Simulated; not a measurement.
Ta2O5 (within 0.1 Å of Cmmm, No. 65, 7 atoms in the cell; start mp-1218141), treated with LDA (PAW).

Numerical settings: plane-wave cutoff 520 eV, 10×10×4 k mesh (along the axes of the cell as run), Fermi–Dirac smearing 0.01 eV, scalar-relativistic PAW data made under PBE.

Cell (relaxed at this level):

```cif
data_O10Ta4
_chemical_formula_sum 'Ta4 O10'
_space_group_name_H-M_alt 'Cmmm'
_space_group_IT_number 65
_space_group_name_Hall '-C 2 2'
_cell_length_a 3.81019
_cell_length_b 12.92031
_cell_length_c 3.83719
_cell_angle_alpha 90.000
_cell_angle_beta 90.000
_cell_angle_gamma 90.000
loop_
_atom_site_label
_atom_site_type_symbol
_atom_site_symmetry_multiplicity
_atom_site_Wyckoff_symbol
_atom_site_fract_x
_atom_site_fract_y
_atom_site_fract_z
_atom_site_occupancy
Ta1 Ta 4 i 0.00000 0.35382 0.00000 1
O1 O 4 j 0.50000 0.15023 0.50000 1
O2 O 4 i 0.00000 0.18537 0.00000 1
O3 O 2 b 0.00000 0.50000 0.00000 1
```
(The calculation used a cell of 7 atoms; values per cell refer to that cell.)

Question: What does this level give for the band gap and smallest direct gap on the k points sampled?

Answer: 
- band gap: 2.14 eV
- smallest direct gap on the k points sampled: 2.73 eV

Spin–orbit coupling is not included.

Computed values are for the static lattice.

The result took around 2.0 core-minutes (rough).

A start named mp-… is a Materials Project structure, which need not be a measured phase.
